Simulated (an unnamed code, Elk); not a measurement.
An unnamed-code input for a self-consistent single point of CaF₂ (Fm-3m, 3 atoms in the cell) (DFT, PBE, plane waves, PAW files):

Unnamed-code input:
```yaml
crystal:
  lattice:
    - [0.00000000, 2.76629900, 2.76629900]
    - [2.76629900, 0.00000000, 2.76629900]
    - [2.76629900, 2.76629900, 0.00000000]
  atoms:
    - { symbol: Ca, position: [0.00000000, 0.00000000, 0.00000000] }
    - { symbol: F, position: [0.75000000, 0.75000000, 0.75000000] }
    - { symbol: F, position: [0.25000000, 0.25000000, 0.25000000] }
kpoints:
  mp_grid:
    grid: [7, 7, 7]
hamiltonian:
  xc: pbe
  pseudopotentials:
    paw: { folder: ./paw }
    kind: paw
scf:
  occupations:
    method: fixed
output:
  forces: true
  eigenvalues: true
  stress: true
```

Q: Write the same calculation as an input for Elk.

A: One input that does it, except for the stress, which Elk computes in a further run with task 440 (other inputs would do too):

```
tasks
  0

xctype
  20

tforce
  .true.

rgkmax
  8.0

gmaxvr
  18.0

lmaxapw
  10

lmaxo
  8

nxlo
  2

lorbcnd
  .true.

lradstp
  2

nrmtscf
  2.0

rmtscf
  0.96

lmaxi
  4

stype
  0

swidth
  0.0001

maxscl
  100

scale
  1.889726125

avec
    0.0000000000    2.7662990000    2.7662990000
    2.7662990000    0.0000000000    2.7662990000
    2.7662990000    2.7662990000    0.0000000000

atoms
  2
  'Ca.in'
  1
  0.0000000000  0.0000000000  0.0000000000    0.0 0.0 0.0
  'F.in'
  2
  0.7500000000  0.7500000000  0.7500000000    0.0 0.0 0.0
  0.2500000000  0.2500000000  0.2500000000    0.0 0.0 0.0

ngridk
  7 7 7
```

Basis, cutoffs, solver keys and any potentials are the target program's own. This input uses DFT, PBE, all-electron FP-LAPW, Elk's shipped species files, APW+lo basis with extra local orbitals. Both were run: gap on the mesh 7.101 eV in the unnamed code and 7.115 in Elk.

On Elk: the starting cell comes from a database of computed structures (which also holds hypothetical and non-ambient phases and stackings), without a prior relaxation at this level. Its lattice was rescaled by a random factor within 2.5 % of one. Values depend on the basis (sphere radii, cutoffs, local orbitals), which need not be converged.

On the unnamed code: the starting cell comes from a database of computed structures (which also holds hypothetical and non-ambient phases and stackings), without a prior relaxation at this level. Its lattice was rescaled by a random factor within 2.5 % of one.
